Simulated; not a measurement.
Base system: Lu in the hcp (Mg type) structure (space group P6_3/mmc, No. 194; a = 3.443 Å, c = 5.367 Å; relaxed with 0.1 eV smearing). Axes: x lies along a and z along c of the hexagonal cell.

The values are results of PBEsol, no spin-orbit coupling, not measurements.

Now apply this change: a pure shear with ε_xz = ε_zx = 0.0171, atoms relaxed at fixed cell.

Question: Predict the stress tensor and what it implies for the stiffness.

Answer: Stress of the strained cell less that of the base (GPa, compression positive):
```
    0.0     0.0    -1.1
    0.0     0.0     0.0
   -1.1     0.0     0.1
```

Then −Δσ/γ with γ = 2ε = 0.0342 gives secant stiffness values (nonlinear terms included at this strain): C55 ≈ 33 GPa.

Stability against distortions was not tested.
